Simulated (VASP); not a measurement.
## KMgF3: transverse stress against strain

KMgF3 (cubic perovskite, Pm-3m, 13.231 Å³/atom and stress up to 0.05 GPa in the relaxed cell, cube axes along x, y and z) under an equal strain ε along x and y, with z held. PBE in VASP (plane waves, PAW), 600 eV, 8×8×8 Γ-centred mesh, Gaussian smearing 0.05 eV; ions are relaxed, or left where forces stay under 0.02 eV/Å, within the symmetry of each cell. Stress is positive for a compressed cell.

Here s stands for strain and y for stress zz.

| strain (%) | stress zz (GPa) |
|---|---|
| -1.50 | 1.21 |
| -1.00 | 0.77 |
| -0.50 | 0.35 |
| 0.00 | -0.05 |
| 0.50 | -0.44 |
| 1.00 | -0.82 |
| 1.50 | -1.18 |
| 3.00 | ? |

Problem. Using a straight line, estimate the missing y at s = 3.00 from the other rows, showing the fit.

Solution. Means: s 0, y -0.023. About the means, the sum of products is -5.5700 and the sum of squares of s is 7.0000; the slope is their ratio. Least squares gives y = -0.023 - 0.7957·s. Residuals (row less fit): 0.039, -0.003, -0.025, -0.027, -0.019, -0.001, 0.037; standard error 0.030 (degrees of freedom: 5). The slope gives the elastic constant 2C12 = 80 ± 1 GPa (± standard error of the fit, which holds the terms cut off). At the withheld row, y = -0.023 - 0.7957 × 3.0 = -2.410 GPa. The calculation gives -2.17 GPa, 0.240 GPa above the prediction (7.1 % of the range of y with the withheld row included). The row lies outside the fitted rows, so this is an extrapolation. From the scatter of the fitted rows alone, a prediction at this place has a standard error of 0.047 GPa, so the miss is 5.1 times that.

A polynomial of degree 2 through the 12 other runs of the series gives -2.16 there, so most of the miss is curvature that the fit leaves out. The primitive cell can neither tilt nor turn polar against its symmetry, as such crystals can under strain. Rows are the converged runs of the series near zero and its far end, less any whose ions stayed unrelaxed beside relaxed ones; series whose fitted rows scatter by over a few per cent of the range, as at a crossing or softening among them, aren't shown in this form. Most that stay on the fit to the last digits aren't either.
